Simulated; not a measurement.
A 16-atom cell of (Ga,In)As started in the zinc blende structure, site fractions Ga 0.875, In 0.125, short-range order -0.14 in the first shell of the mixed sites (0 is random, a negative value favours unlike neighbours), space group F-43m at the end, an ordered arrangement that its symmetry holds. The mixed sublattice has 8 sites.

The mixing enthalpy is taken against the end members in the zinc blende type, relaxed in the same cell and mesh.

The numbers are results of PBE (plane waves to 420 eV, PAW), not measurements. Spin–orbit coupling is left out; PBE gaps are too small against experiment. Its k-point mesh 4×4×4, Fermi–Dirac width 0.01 eV.

```
cell      energy at zero smearing (eV)
--------  ----------------------------
GaAs                        -69118.845
InAs                        -83635.726
Ga7InAs8                    -70933.254
```

**Question.** Work out the mixing enthalpy per mixed site and the interaction parameter Ω of a regular solution.

**Answer.** With x = 1/8 of the second end member, ΔH = [-70933.254 − 7/8 × (-69118.845) − 1/8 × (-83635.726)] / 8 = 25 meV against the separate end members. Ω = ΔH / x(1 − x) = 229 meV.
